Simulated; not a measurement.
Start from TlBiS2 (space group R-3m, No. 166; a = 4.085 Å, c = 21.704 Å (hexagonal axes)).

One thing is altered: every lattice vector is stretched by 1.00 %; the atoms relax in the strained cell.

Levels (PAW): PBEsol (420 eV, no SOC); HSE06 (420 eV, no spin-orbit coupling).

The geometry is relaxed with PBEsol.

* **PBEsol lowest conduction level above the VBM at special points**: Γ 0.26 eV; F 0.45 eV; T 1.21 eV

With HSE06 at the same geometry, the lowest conduction level above the VBM at special points becomes Γ 0.78 eV; F 0.99 eV; T 1.72 eV (PBEsol: Γ 0.26 eV; F 0.45 eV; T 1.21 eV).

Single points use the geometry relaxed with PBEsol. The levels and masses belong to the bands next to the band gap. No phonon test of stability was made.
